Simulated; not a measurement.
An input (Kohn–Sham DFT with the r2SCAN functional, run with PAW and 500 eV plane waves, scalar-relativistic without spin-orbit coupling):

Input:
```yaml
crystal:
  lattice:
    - [0, 1.823335465, 1.823335465]
    - [1.823335465, 0, 1.823335465]
    - [1.823335465, 1.823335465, 0]
  atoms:
    - { symbol: Al, position: [0, 0, 0] }
basis: { ecutwfc: 500, ecutrho_ratio: 4, xc_grid: 4, fft_grid_basis: typed }
kpoints: { mp_grid: { grid: [20, 20, 20] } }
hamiltonian:
  xc: r2scan
  dispersion: none
  pseudopotentials: { kind: paw }
scf: { occupations: { method: fermi_dirac, width: 0.05 } }
relax: { f_tol: 0.01, max_steps: 60, cell: { stress_tol: 0.02, p_target: 60 } }
output: { forces: true, stress: true }
checkpoint: { write: state.ck, write_every: 1000 }
```

**Question.** Which symmetry and how many k-points will the program report, and about how many plane waves at Γ?

**Answer.** Space group Fm-3m (ITA 225) with 48 operations, k-points 256 of 8000, and 331 plane waves at Γ.

**Question.** And the cubic lattice constant after relaxation at 60 GPa?

**Answer.** 3.582 Å.

Load acts through the strain it causes; cell and atoms are relaxed under it. Whether these cells are dynamically stable was not tested. No other phases were tried under pressure. The cell was made from Al in the fcc (Cu type) structure (space group Fm-3m, No. 225) by this change: pressure 60 GPa.
